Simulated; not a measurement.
Subject: the energy of one form of B2O over another. The value is E(A) − E(B), in meV per atom.

A: B2O (P2), 24 atoms in the cell; this is a structure built by hand that this text hasn't matched to a measured one; metallic (partly filled levels) with PBE, k-point mesh 9×9×3 on the run's own vectors.
```yaml
crystal:
  lattice:
    - [-3.64617, 0.00000, -0.09223]
    - [-0.09223, 0.00000, -3.59661]
    - [0.00000, -13.93787, 0.00000]
  atoms:
    - { symbol: B, position: [0.00000, 0.00000, 0.01601] }
    - { symbol: B, position: [0.76572, 0.75088, 0.10470] }
    - { symbol: O, position: [0.50000, 0.50000, 0.06944] }
    - { symbol: B, position: [0.23428, 0.24912, 0.10470] }
    - { symbol: O, position: [0.00000, 0.50000, 0.17696] }
    - { symbol: B, position: [0.74367, 0.24654, 0.24991] }
    - { symbol: O, position: [0.50000, 0.00000, 0.17736] }
    - { symbol: B, position: [0.25633, 0.75346, 0.24991] }
    - { symbol: B, position: [0.00000, 0.00000, 0.33100] }
    - { symbol: B, position: [0.70658, 0.79680, 0.41137] }
    - { symbol: B, position: [0.50000, 0.50000, 0.33178] }
    - { symbol: B, position: [0.29342, 0.20320, 0.41137] }
    - { symbol: O, position: [0.00000, 0.50000, 0.52824] }
    - { symbol: B, position: [0.75629, 0.25655, 0.57055] }
    - { symbol: B, position: [0.50000, 0.00000, 0.50333] }
    - { symbol: B, position: [0.24371, 0.74345, 0.57055] }
    - { symbol: O, position: [0.00000, 0.00000, 0.64729] }
    - { symbol: B, position: [0.74902, 0.75047, 0.72013] }
    - { symbol: O, position: [0.50000, 0.50000, 0.64759] }
    - { symbol: B, position: [0.25098, 0.24953, 0.72013] }
    - { symbol: O, position: [0.00000, 0.50000, 0.76581] }
    - { symbol: B, position: [0.63948, 0.28636, 0.96257] }
    - { symbol: O, position: [0.50000, 0.00000, 0.76676] }
    - { symbol: B, position: [0.36052, 0.71364, 0.96257] }
```

B: B2O (P-3m1), 6 atoms in the cell; this is a cell whose start was taken from, or built on, an entry of a structure database, and that this text hasn't matched to a measured one; metallic (partly filled levels) with PBE, k-point mesh 18×18×6 on the run's own vectors.
```
B2O
1.0
    2.54515     0.00000     0.00000
   -1.27258     2.20417     0.00000
    0.00000     0.00000     9.67088
B O
4 2
Direct
  0.00000   0.00000   0.40984
  0.00000   0.00000   0.59016
  0.66667   0.33333   0.02934
  0.33333   0.66667   0.97066
  0.66667   0.33333   0.35247
  0.33333   0.66667   0.64753
```

Computed with an electronic-structure code (plane waves, PAW), its PAW set soft_1, cutoff 420 eV, 500 eV for r2SCAN. The structures are at rest with PBE+D3(BJ); other levels are single points on them. Neutral cells; Fermi-Dirac smearing of at most 0.05 eV in the solids, energies taken to zero width. The lattices are those relaxed with PBE+D3(BJ), so at other levels the solids can be strained, which adds to the spread. Larger cells are relaxed from a start prepared with the learned potential CHGNet, on a coarser mesh till forces fall under 0.03 eV/Å, which some starts already meet. A dispersion term (D3(BJ), or D4 for r2SCAN) was computed beside these levels and is taken off wherever the name lacks it. Space groups of crystals are read within 0.01 Å. Static lattices, no vibrational contributions. No structure search was made; lower ones may exist. No phonons were computed, so the higher form may be unstable once its symmetry is let go.

What value does PBE give?

-116 meV/atom for A less B, so B2O (P2) (A) lies lower.

How does the value move with the functional?


```tsv
Method	value (meV/atom)	less PBE
PBE+D3(BJ)	-143	-27
r2SCAN	-144	-28
```

The levels shown span 28 meV/atom, from r2SCAN (-144) to PBE (-116).

The program is an electronic-structure code.
